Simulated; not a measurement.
## A computed series for TiO2: element substitutions

Take TiO$_{2}$ in the rutile structure (space group P4_2/mnm, No. 136; a = 4.592 Å, c = 2.939 Å) as the base.

Each row replaces one element on all its sites; cell and atoms are relaxed.

Levels (PAW, earlier PAW set): PBEsol (420 eV, no SOC); r2SCAN (500 eV, no spin-orbit coupling).

Band gaps by level, all at the geometries relaxed with PBEsol:

```csv
case,PBEsol,r2SCAN
base,1.87 eV,2.24 eV
Ti → Sn,0.92 eV,1.70 eV
Ti → Ga,zero,zero
```

GaO2 is short of electrons for filled oxygen shells, and was run ferromagnetic with its moments on oxygen (2 μB per cell in r2SCAN). Other magnetic orders and distortions to lower symmetry, which could open a gap, were not ruled out. Single points use the geometry relaxed with PBEsol. No phonon test of stability was made. As relaxed here, GaO2 is a hypothetical phase, not in the database extracts checked. Spin-polarised in the final run: PBEsol GaO2 and r2SCAN GaO2; the other runs are not.
